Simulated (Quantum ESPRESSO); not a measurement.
Worked example: self-consistent single point of Hf3Cu4Ge2 (P-62m, 9 atoms in the cell) in Quantum ESPRESSO

Level of theory: LDA (PZ), PSlibrary PAW (LDA) pseudopotentials (plane waves; Quantum ESPRESSO).

Input:

```fortran
&CONTROL
   calculation = 'scf',
   prefix = 'hf3(cu2ge)2',
   outdir = './work',
   pseudo_dir = './',
   tprnfor = .true.,
   tstress = .true.,
/
&SYSTEM
   ibrav = 0,
   nat = 9,
   ntyp = 3,
   ecutwfc = 55,
   ecutrho = 330,
   occupations = 'smearing',
   smearing = 'fermi-dirac',
   degauss = 0.0073499,
/
&ELECTRONS
   conv_thr = 1.0d-10,
   mixing_beta = 0.3,
/
ATOMIC_SPECIES
Hf   178.4900  Hf.pz-spn-kjpaw_psl.1.0.0.UPF
Cu    63.5460  Cu.pz-dn-kjpaw_psl.1.0.0.UPF
Ge    72.6300  Ge.pz-n-kjpaw_psl.1.0.0.UPF
ATOMIC_POSITIONS {angstrom}
Hf   -1.83353787    3.17578076    1.95763900
Hf    3.66707575    0.00000000    1.95763900
Hf    1.27723785    2.21224085    1.95763900
Cu    0.00000000    0.00000000    1.95763900
Cu    1.48915945    0.00000000    0.00000000
Cu    2.36619600    4.09837170    0.00000000
Cu   -0.74457972    1.28964991    0.00000000
Ge    3.11077573    1.79600720    0.00000000
Ge    0.00000000    3.59201441    0.00000000
K_POINTS {automatic}
4 4 5  0 0 0
CELL_PARAMETERS {bohr}
  11.75702831     0.00000000     0.00000000
  -5.87851416    10.18188519     0.00000000
   0.00000000     0.00000000     7.39880312
```

Output (repeated stretches shortened):

```
     file Hf.pz-spn-kjpaw_psl.1.0.0.UPF: wavefunction(s)  5P renormalized
     file Cu.pz-dn-kjpaw_psl.1.0.0.UPF: wavefunction(s)  4S 3D renormalized
     Message from routine setup:
     using ibrav=0 with symmetry is DISCOURAGED, use correct ibrav instead
     G-vector sticks info
     --------------------
     sticks:   dense  smooth     PW     G-vecs:    dense   smooth      PW
     Sum        3115    2095    583                89749    48809    7273

     bravais-lattice index     =            0
     lattice parameter (alat)  =      11.7570  a.u.
     unit-cell volume          =     885.7012 (a.u.)^3
     number of atoms/cell      =            9
     number of atomic types    =            3
     number of electrons       =        88.00
     number of Kohn-Sham states=           53
     kinetic-energy cutoff     =      55.0000  Ry
     charge density cutoff     =     330.0000  Ry
     scf convergence threshold =      1.0E-10
     mixing beta               =       0.3000
     number of iterations used =            8  plain     mixing
     Exchange-correlation= SLA  PZ   NOGX NOGC
                           (   1   1   0   0   0   0   0)

     crystal axes: (cart. coord. in units of alat)
               a(1) = (   1.000000   0.000000   0.000000 )
               a(2) = (  -0.500000   0.866025   0.000000 )
               a(3) = (   0.000000   0.000000   0.629309 )

     reciprocal axes: (cart. coord. in units 2 pi/alat)
               b(1) = (  1.000000  0.577350 -0.000000 )
               b(2) = (  0.000000  1.154701  0.000000 )
               b(3) = (  0.000000 -0.000000  1.589045 )

     ./Hf.pz-spn-kjpaw_psl.1.0.0.UPF
     Pseudo is Projector augmented-wave + core cor, Zval = 12.0
     Shape of augmentation charge: PSQ
     Using radial grid of 1271 points,  6 beta functions with:
     Q(r) pseudized with 0 coefficients

     ./Cu.pz-dn-kjpaw_psl.1.0.0.UPF
     Pseudo is Projector augmented-wave + core cor, Zval = 11.0
     Shape of augmentation charge: PSQ
     Using radial grid of 1199 points,  6 beta functions with:
     Q(r) pseudized with 0 coefficients

     ./Ge.pz-n-kjpaw_psl.1.0.0.UPF
     Pseudo is Projector augmented-wave + core cor, Zval =  4.0
     Shape of augmentation charge: PSQ
     Using radial grid of 1207 points,  4 beta functions with:
     Q(r) pseudized with 0 coefficients

     atomic species   valence    mass     pseudopotential
     Hf               12.00   178.49000     Hf( 1.00)
     Cu               11.00    63.54600     Cu( 1.00)
     Ge                4.00    72.63000     Ge( 1.00)

     12 Sym. Ops. (no inversion) found

   Cartesian axes

     site n.     atom                  positions (alat units)
         1        Hf     tau(   1) = (  -0.2947075   0.5104484   0.3146545  )
         2        Hf     tau(   2) = (   0.5894150   0.0000000   0.3146545  )
         3        Hf     tau(   3) = (   0.2052925   0.3555770   0.3146545  )
         4        Cu     tau(   4) = (   0.0000000   0.0000000   0.3146545  )
         5        Cu     tau(   5) = (   0.2393550   0.0000000   0.0000000  )
         6        Cu     tau(   6) = (   0.3803225   0.6587379   0.0000000  )
         7        Cu     tau(   7) = (  -0.1196775   0.2072875   0.0000000  )
         8        Ge     tau(   8) = (   0.5000000   0.2886751   0.0000000  )
         9        Ge     tau(   9) = (   0.0000000   0.5773503   0.0000000  )

     number of k points=    12  Fermi-Dirac smearing, width (Ry)=  0.0073
                       cart. coord. in units 2pi/alat
        k(    1) = (   0.0000000   0.0000000   0.0000000), wk =   0.0250000
        k(    2) = (   0.0000000   0.0000000   0.3178089), wk =   0.0500000
        k(    3) = (   0.0000000   0.0000000   0.6356178), wk =   0.0500000
   [... 9 lines left out ...]

     Dense  grid:    89749 G-vectors     FFT dimensions: (  72,  72,  45)

     Smooth grid:    48809 G-vectors     FFT dimensions: (  60,  60,  36)

     Initial potential from superposition of free atoms

     starting charge      87.9934, renormalised to      88.0000

     Self-consistent Calculation

     iteration #  1     ecut=    55.00 Ry     beta= 0.30
     Davidson diagonalization with overlap
     ethr =  1.00E-02,  avg # of iterations =  2.1

     Threshold (ethr) on eigenvalues was too large:
     Diagonalizing with lowered threshold

     Davidson diagonalization with overlap
     ethr =  9.69E-04,  avg # of iterations =  1.9

     total energy              =   -3183.05581753 Ry
     estimated scf accuracy    <       0.96380112 Ry

     iteration #  2     ecut=    55.00 Ry     beta= 0.30
     Davidson diagonalization with overlap
     ethr =  1.10E-03,  avg # of iterations =  2.0

     total energy              =   -3183.26912868 Ry
     estimated scf accuracy    <       0.75771739 Ry

     iteration #  3     ecut=    55.00 Ry     beta= 0.30
     Davidson diagonalization with overlap
     ethr =  8.61E-04,  avg # of iterations =  1.1

     total energy              =   -3183.32109642 Ry
     estimated scf accuracy    <       0.04164295 Ry

   [... 12 blocks of this kind left out ...]

     iteration # 16     ecut=    55.00 Ry     beta= 0.30
     Davidson diagonalization with overlap
     ethr =  1.15E-13,  avg # of iterations =  5.3

     total energy              =   -3183.33533551 Ry
     estimated scf accuracy    <          1.7E-10 Ry

     iteration # 17     ecut=    55.00 Ry     beta= 0.30
     Davidson diagonalization with overlap
     ethr =  1.15E-13,  avg # of iterations =  2.0

     End of self-consistent calculation

          k = 0.0000 0.0000 0.0000 (  6137 PWs)   bands (ev):

   -47.6783 -47.6562 -47.6562 -16.6024 -16.4322 -16.4322 -16.4257 -16.3592
   -16.3592 -16.2590 -16.1651 -16.1651   2.7284   5.6838   7.8699   8.5228
     8.5228   9.4245   9.7508   9.7508   9.9889   9.9889  10.1063  10.1063
    10.1350  10.1468  10.7364  10.7364  10.7829  10.9098  10.9098  11.2751
    11.2751  11.4245  11.5092  11.5092  11.7606  11.7606  11.9739  12.3809
    12.8586  13.5114  14.6489  14.6489  14.9751  14.9751  15.8565  15.8565
    16.2244  16.9669  17.3709  17.4739  17.4739

          k = 0.0000 0.0000 0.3178 (  6101 PWs)   bands (ev):

   -47.6779 -47.6558 -47.6558 -16.5977 -16.4528 -16.4290 -16.4290 -16.3804
   -16.3804 -16.2572 -16.1631 -16.1631   3.1766   5.4265   8.1255   8.8219
     8.8219   9.2582   9.6722   9.6722  10.0139  10.0139  10.0918  10.3162
    10.3162  10.3782  10.6120  10.6120  10.6891  10.8450  10.8450  11.0912
    11.0912  11.1404  11.5447  11.5807  11.5807  11.9602  12.0889  12.0889
    12.3178  14.1978  14.1978  14.4971  14.8136  15.3838  15.3838  16.0309
    16.0309  16.7334  16.7334  17.6107  18.4677

   [... 10 blocks of this kind left out ...]

     the Fermi energy is    14.3575 ev

!    total energy              =   -3183.33533551 Ry
     estimated scf accuracy    <          1.8E-11 Ry
     smearing contrib. (-TS)   =      -0.00631052 Ry
     internal energy E=F+TS    =   -3183.32902499 Ry

     The total energy is F=E-TS. E is the sum of the following terms:
     one-electron contribution =    -207.23708508 Ry
     hartree contribution      =     196.02341719 Ry
     xc contribution           =    -313.04019080 Ry
     ewald contribution        =    -554.39643297 Ry
     one-center paw contrib.   =   -2304.67873333 Ry

     convergence has been achieved in  17 iterations

     Forces acting on atoms (cartesian axes, Ry/au):

     atom    1 type  1   force =    -0.00232668    0.00402992    0.00000000
     atom    2 type  1   force =     0.00465335    0.00000000    0.00000000
     atom    3 type  1   force =    -0.00232668   -0.00402992   -0.00000000
     atom    4 type  2   force =     0.00000000   -0.00000000    0.00000000
     atom    5 type  2   force =    -0.00246908   -0.00000000    0.00000000
     atom    6 type  2   force =     0.00123454    0.00213828    0.00000000
     atom    7 type  2   force =     0.00123454   -0.00213828   -0.00000000
     atom    8 type  3   force =     0.00000000    0.00000000    0.00000000
     atom    9 type  3   force =     0.00000000   -0.00000000   -0.00000000

     Total force =     0.009124     Total SCF correction =     0.000003

          total   stress  (Ry/bohr**3)                   (kbar)     P=        3.73
   0.00004352   0.00000000   0.00000000            6.40        0.00        0.00
   0.00000000   0.00004352   0.00000000            0.00        6.40        0.00
   0.00000000  -0.00000000  -0.00001090            0.00       -0.00       -1.60

   JOB DONE.
```

The run converged in 17 iterations.

The starting cell comes from a database of computed structures (which also holds hypothetical and non-ambient phases and stackings), without a prior relaxation at this level. Its lattice was rescaled by a random factor within 2.5 % of one. Spin polarisation is off.

Cost on one core of a shared machine: roughly 2 min.
